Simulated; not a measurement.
Cell and atoms of amorphous Si$_{30}$N$_{40}$Co:

```
CoN40Si30
1.0
    9.20886     0.05549    -0.02455
    0.05549     9.31609    -0.15044
   -0.02455    -0.15044     9.32523
Si N Co
30 40 1
Cartesian
  4.07602   8.38919   2.35280
  6.00057   3.78218   1.88852
  8.04866   7.47919   5.57366
  8.51620   4.14318   0.24879
  1.38420   3.87340   2.36913
  1.95868   1.10077   3.36313
  6.52120   6.37387   0.29930
  6.80293   2.54342   5.42411
  8.38485   2.13369   2.57406
  7.22737   5.00029   6.93952
  0.86091   0.12127   6.13185
  2.10647   5.86150   3.53864
  6.24819   5.20712   4.65725
  9.04666   2.80444   7.01529
  8.41283   8.96569   0.63111
  1.70427   5.81562   6.18057
  4.19161   2.67770   8.54977
  4.00227   0.40073   7.41357
  7.08897   0.42174   7.47362
  2.54076   2.61368   5.86070
  4.67901   2.51072   3.62578
  2.83712   8.15431   5.00512
  3.73301   5.39755   1.06229
  7.08660   8.54387   2.65171
  8.74305   4.30783   4.54101
  1.85020   4.37754   8.15563
  5.64779   9.15787   4.89011
  5.58231   0.89755   0.86689
  1.82296   7.97743   1.43045
  8.81266   6.17008   2.39961
  7.76809   5.51949   3.69487
  2.65305   0.05385   2.19308
  1.51866   9.19592   4.38430
  5.13304   2.27211   1.91880
  1.05629   7.01999   2.69669
  2.86379   6.42658   4.96160
  4.27957   8.45917   4.10881
  1.70013   6.05601   7.91632
  3.05132   2.22513   4.19912
  7.07454   8.31803   4.31028
  0.74851   8.51206   0.20648
  7.05241   0.25753   9.20283
  3.70324   2.06906   6.99593
  6.11092   4.04783   5.95783
  5.47284   5.26988   1.11926
  5.44258   4.12596   3.52763
  8.50355   8.88495   6.60479
  5.60211   8.89844   1.85255
  7.47114   5.12857   8.65746
  4.29931   0.92651   9.05059
  0.46415   3.25606   8.56077
  2.22792   4.16775   6.44577
  7.55382   3.16906   1.35450
  8.13067   0.44665   2.31029
  3.24607   4.04596   9.13721
  0.41289   6.84084   5.69126
  6.75984   6.39483   6.03057
  7.69325   7.27227   1.47985
  7.47675   2.02111   6.96349
  1.05753   4.53472   3.94391
  8.05503   2.74440   4.17091
  8.69198   4.32429   6.26130
  5.68545   1.51674   4.63341
  2.68949   8.77742   6.64995
  5.61501   9.16717   6.62909
  2.87802   4.75484   2.39187
  1.00654   1.81100   6.24302
  0.91649   2.20995   2.42592
  3.39951   7.12418   1.27239
  0.27891   4.87781   1.40403
  0.97596   7.78620   7.71498
```

Methods: PBE, scalar-relativistic without spin-orbit coupling; r2SCAN, scalar-relativistic without spin-orbit coupling; HSE06, scalar-relativistic without spin-orbit coupling. Neutral PBE cell, which sets geometry, pressure and energy: sampling: a 2×2×2 Γ-centred mesh; Fermi-Dirac width 0.01 eV; collinear spin, started from moments on atoms; no Hubbard U, moments started parallel, and no other order was tried. In the spin-polarised cell the level spacing at the Fermi energy can part levels of unlike spin. Exact exchange is cut at the faces of this 9 Å cell, which leaves hybrid gaps a finite-size error.

A CHGNet melt-quench gave the starting glass, which DFT then relaxed. N atoms were pushed apart under 1.9 Å during the dynamics, to hinder bonds among them. The hot cell started wider than the set density and was brought back towards it in steps. It is the lowest in DFT energy of 2 quenches. It is a model cell: composition and starting density were chosen by hand, and all elements were melted together. No dispersion term was used. Its density started from a set value of 3.04 and ended at 3.04 g/cm³. The simulated quench (nominally 450 K/ps over its main leg) is rapid and tends to freeze in more defects than a deposited or slowly cooled glass has. One small periodic cell is one sample of the glass; other quenches scatter about these values. The volume was held where the preparation left it and the shape relaxed.

Question: Give the pressure, the energy against reference phases and the spacing of the highest filled and lowest empty levels.

Answer: 
| Quantity | Value |
|---|---|
| Pressure on a 2×2×2 Γ-centred mesh | 40.1 kbar |
| Largest force and stress component on that mesh (the relaxation ran on the zone centre alone) | 0.29 eV/Å and 4.2 GPa |
| Energy relative to beta Si3N4 + hcp Co, ferromagnetic (lowest mix at this level among the phases computed, not always the ambient ones) | 0.398 eV/atom |
| Level spacing at the Fermi energy on a 2×2×2 Γ-centred mesh (PBE) | 0.32 eV |
| Level spacing at the Fermi energy at the zone centre (PBE) | 0.41 eV |
| Level spacing at the Fermi energy at the zone centre (r2SCAN) | 1.08 eV |
| Level spacing at the Fermi energy at the zone centre (HSE06) | 1.56 eV |
| Distance between the nearest levels spread over more than a fifth of the atoms or a third of the atoms of their main element (six at least) (PBE, zone centre) | 3.38 eV |
| Net moment | 3.00 μB (unpaired spins of both signs, a broken-symmetry state) |

Question: At PBE and the zone centre, how localised are the states just below and above the Fermi level (participation number: the atoms over which a state spreads)?

Answer: The highest filled state is spread over 5.3 atoms' worth, largest on Co71, with weights by element (charge in smoothed Voronoi cells) N 0.54, Co 0.37, Si 0.10. The lowest empty state is spread over 3.6 atoms' worth, largest on Si7, with weights by element (charge in smoothed Voronoi cells) Si 0.65, N 0.35, Co 0.01.

At PBE the levels at both edges of the gap are localised (band-tail or defect states), and the nearest spread-out levels lie 3.4 eV apart at the zone centre. The level spacing at the Fermi energy is 0.41 eV at the zone centre and 0.32 eV on the 2×2×2 mesh, so it is a value of this cell and mesh.

Neighbours within Si-Si 2.60 Å, Si-N 2.14 Å, Si-Co 2.61 Å, N-N 1.70 Å, N-Co 2.36 Å, Co-Co 2.77 Å count as bonded. Two cations that share two anions don't count as bonded, nor two that share one unless they lie closer than Si-Si 2.38 Å, Si-Co 2.54 Å, Co-Co 2.70 Å.
